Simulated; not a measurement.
A structure of GaS on GaS off equilibrium:

```
CELL_PARAMETERS angstrom
      3.59134     0.00000     0.00000
     -1.79567     3.11019     0.00000
      0.00000     0.00000    30.38000
ATOMIC_POSITIONS crystal
  S  0.66667 0.33333 0.29625
  Ga 0.33333 0.66667 0.33213
  Ga 0.33333 0.66667 0.41310
  S  0.66667 0.33333 0.44898
  S  0.66667 0.33333 0.55102
  Ga 0.33333 0.66667 0.58690
  Ga 0.33333 0.66667 0.66787
  S  0.66667 0.33333 0.70375
```

These are PBE (plane waves to 420 eV, PAW) values and carry that method's errors. Spin–orbit coupling is left out, and so is any dispersion term, so the van der Waals attraction between the two layers is largely missing from the forces. Its k-point mesh 9×9×1, Fermi–Dirac width 0.01 eV. A dipole correction is on.

Task: What forces act on the atoms (eV/Å, in the order given)?

Result: 
```json
[
 {"atom": "S1", "Fx": "0.000", "Fy": "0.000", "Fz": "-0.099"},
 {"atom": "Ga2", "Fx": "0.000", "Fy": "0.000", "Fz": "0.017"},
 {"atom": "Ga3", "Fx": "0.000", "Fy": "0.000", "Fz": "-0.164"},
 {"atom": "S4", "Fx": "0.000", "Fy": "0.000", "Fz": "-0.409"},
 {"atom": "S5", "Fx": "0.000", "Fy": "0.000", "Fz": "0.409"},
 {"atom": "Ga6", "Fx": "0.000", "Fy": "0.000", "Fz": "0.164"},
 {"atom": "Ga7", "Fx": "0.000", "Fy": "0.000", "Fz": "-0.017"},
 {"atom": "S8", "Fx": "0.000", "Fy": "0.000", "Fz": "0.099"}
]
```
